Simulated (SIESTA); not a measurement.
A user runs SIESTA on Ni₂ClO₃ (Pnma, 24 atoms in the cell) and asks whether the run is sound. The aim is a self-consistent single point with DFT, GGA PBEsol, numerical atomic orbitals DZP, PseudoDojo PBEsol standard norm-conserving potentials (rewritten from UPF to PSML).

Cell that was meant: a = 5.7829 Å, b = 6.3418 Å, c = 8.3560 Å, α = 90.00°, β = 90.00°, γ = 90.00°.

Part of the input:

```

XC.functional                GGA
XC.authors                   PBEsol
PAO.BasisSize                SZ
PAO.EnergyShift              0.01 Ry
MeshCutoff                   300 Ry
%block kgrid.MonkhorstPack
```

Output, abridged:

```
reinit: Reading from file input.fdf

reinit: System Name: Ni2ClO3
reinit: System Label: siesta

NOTE on units for spin output:
   [... lines left out ...]
        0.000000    0.000000    8.355977

outcell: Cell vector modules (Ang)   :    5.782900    6.341844    8.355977
outcell: Cell angles (23,13,12) (deg):     90.0000     90.0000     90.0000
outcell: Cell volume (Ang**3)        :    306.4492
new_DM -- step:     1
Initializing Density Matrix...

Attempting to read DM from file... Failed...
DM filled with atomic data (user-defined):

InitMesh: MESH = 64 x 72 x 90 = 414720
InitMesh: Mesh cutoff (required, used) =   300.000   320.621 Ry

stepf: Fermi-Dirac step function
        iscf     Eharris(eV)        E_KS(eV)     FreeEng(eV)     dDmax    Ef(eV) dHmax(eV)
   scf:    1   -42940.173175   -43385.650928   -43387.166230  0.935433 -0.871472 29.775378
     spin moment: {S} , |S| = {        0.0        0.0   26.00858 }    26.00858
   scf:    2   -43597.455366   -43501.546650   -43502.788262  0.395794 -2.824624 20.565975
     spin moment: {S} , |S| = {        0.0        0.0   14.08689 }    14.08689
   scf:    3   -43404.502350   -43548.459972   -43548.835804  0.436616 -4.017699 17.170887
   [... lines left out ...]
     spin moment: {S} , |S| = {        0.0        0.0    3.74721 }     3.74721
   scf:   24   -43586.439341   -43586.439251   -43586.610544  0.000159 -3.058473  0.001284
     spin moment: {S} , |S| = {        0.0        0.0    3.74778 }     3.74778
   scf:   25   -43586.439339   -43586.439295   -43586.610545  0.000059 -3.058419  0.001125
     spin moment: {S} , |S| = {        0.0        0.0    3.74808 }     3.74808
   scf:   26   -43586.439359   -43586.439327   -43586.610546  0.000041 -3.058380  0.000965
     spin moment: {S} , |S| = {        0.0        0.0    3.74831 }     3.74831
SCF Convergence by DM+H criterion
max |DM_out - DM_in|         :     0.0000409442
max |H_out - H_in|      (eV) :     0.0009645836
SCF cycle converged after 26 iterations

Using DM_out to compute the final energy and forces

siesta: E_KS(eV) =           -43586.4393

siesta: E_KS - E_eggbox =    -43586.4393

siesta: Atomic forces (eV/Ang):
     1    0.000000   -0.000000    0.000000
     2   -0.000000   -0.000000   -0.000000
     3   -0.000000   -0.000000    0.000000
   [... 21 lines left out ...]
   Tot    0.000000    0.000000    0.000004
   Max    1.855338
   Res    0.910599    sqrt( Sum f_i^2 / 3N )
   Max    1.855338    constrained

Stress tensor Voigt[x,y,z,yz,xz,xy] (kbar):      139.41      149.99      154.82       -0.00       -0.00       -0.00
   [... lines left out ...]
siesta: FreeEng =    -43586.610546
siesta: Cell volume =        306.449187 Ang**3
siesta:        -148.07308302       -113.55937339  kBar
   [... lines left out ...]
    18    -0.618316    6.618316    0.011230  O
    19    -0.618316    6.618316    0.011230  O
    20    -0.618316    6.618316    0.011230  O
    21    -0.618316    6.618316    0.011230  O
    22    -0.618316    6.618316    0.011230  O
    23    -0.618316    6.618316    0.011230  O
    24    -0.618316    6.618316    0.011230  O
 Total    -0.000000                3.748307
```

Problem. Can these results be used? Check the input.

Solution. The run is not sound. The fault is a minimal basis. One orbital a valence shell has little freedom to describe bonding. To fix it, use a double-zeta basis with polarisation or better. The run converged in 26 iterations without an error; against the sound input the pressure goes from -14.40 to -14.81 GPa, the largest force goes from 0.729 to 2.188 eV/Å, the gap on the mesh goes from 0.195 to 0.338 eV and the size of the net moment moves little (0.15 to 0.16 μB/atom).

The sound input it was made from differs as follows (other fixes are possible):
```diff
-PAO.BasisSize                SZ
+PAO.BasisSize                DZP
```

With that input, the run converged in 29 iterations: free energy E − TS -43631.1000 eV; top of the valence band (on the code's own zero) -5.08 eV; gap on the k-point mesh 0.19 eV; pressure -14.40 GPa; largest force (vector length) 0.729 eV/Å (DFT, GGA PBEsol, numerical atomic orbitals DZP, PseudoDojo PBEsol standard norm-conserving potentials (rewritten from UPF to PSML)).

On the sound input: the starting cell comes from a database of computed structures (which also holds hypothetical and non-ambient phases and stackings), without a prior relaxation at this level. Its atoms sit as in atacamite-type Ni₂Cl(OH)₃ but the hydrogen is missing, which raises the formal charge of nickel above +2, so the gap and moments are not those of the hydroxide. Its lattice was rescaled by a random factor within 2.5 % of one. The magnetic order is the one reached from a ferromagnetic start (2 μB on every Ni), and it leaves half of the Ni atoms almost without a moment; others were not searched systematically. Values carry the incompleteness of an atom-centred basis. With a pressure of about -14 GPa the cell is away from its equilibrium volume at this level. The shifted mesh does not hold Γ, so a gap read on it misses any band edge there. The Fermi–Dirac smearing of 100 meV is not small against this gap: it partly fills states above it, which is why the cell's net moment is not a whole number of μB, and small shifts of the moment between the two runs mean little.
